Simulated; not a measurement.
Structures of equal composition on the (100) surface of rock-salt TiC: Al on all Ti sites of the second plane; Al on all Ti sites of the top plane. The slabs share one bottom face, and each structure is named by its start. These are constructed structures in small cells; real faces may alloy, dewet or reconstruct in larger ones, and not all known structures of the face are among them. Slabs of about 10 Å with all that they carry, Fermi-Dirac smearing of 0.1 eV. Bottom of the slabs: a bare face, its two planes held. Relaxed from the named starts with such symmetry as they have, on meshes of like density; energies extrapolated to zero smearing; no spin-orbit coupling, no U. Spin-polarised runs, if any, are marked in brackets, and their order is one that fits the cell; the others ran without spin.

Host crystal: rock-salt TiC, a metal or without a clear band gap (PBE).

The numbers are results of r2SCAN, at the PBE geometry (plane waves to 500 eV, PAW), not measurements.

Q: Rank these by energy per 1x1 cell (lowest first), as r2SCAN, at the PBE geometry gives it.

A: Al on all Ti sites of the top plane (0.000 eV), Al on all Ti sites of the second plane (0.338 eV)
